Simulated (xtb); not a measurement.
xtb 6.7.1, GFN1-xTB: Ta(NtBu)(OMe)(NMe2)2 (C[O][Ta](=[N]C(C)(C)C)([N](C)C)[N](C)C), 38 atoms. The geometry is a generated start, not checked to be a minimum at this level.

| Quantity | Result |
|---|---|
| run flags | --grad |
| method | GFN1-xTB |
| --acc | 1 (default) |
| --etemp (K) | 300 (default) |
| basis functions | 110 |
| valence electrons | 86 |

Charge 0 and multiplicity 1 are set for this test and not shown to be the ground state.

One run each on 1 thread. Values of broydamp tried: 0.02, 0.05, 0.1, 0.2, 0.4 (default), 0.6, 0.8, 1.

Question: Which value of broydamp needs the fewest SCC iterations, and what happens away from it?

Answer: Fewest SCC iterations, within one of each other: 0.2 with 12, 0.4 (default) with 12, 0.6 with 13. The count rises to 21 at 0.02. All converge to one solution.

```json
[
 {"broydamp": "0.02", "SCC iterations": "21", "end": "same solution"},
 {"broydamp": "0.05", "SCC iterations": "19", "end": "same solution"},
 {"broydamp": "0.1", "SCC iterations": "15", "end": "same solution"},
 {"broydamp": "0.2", "SCC iterations": "12", "end": "same solution"},
 {"broydamp": "0.4 (default)", "SCC iterations": "12", "end": "same solution"},
 {"broydamp": "0.6", "SCC iterations": "13", "end": "same solution"},
 {"broydamp": "0.8", "SCC iterations": "15", "end": "same solution"},
 {"broydamp": "1", "SCC iterations": "15", "end": "same solution"}
]
```
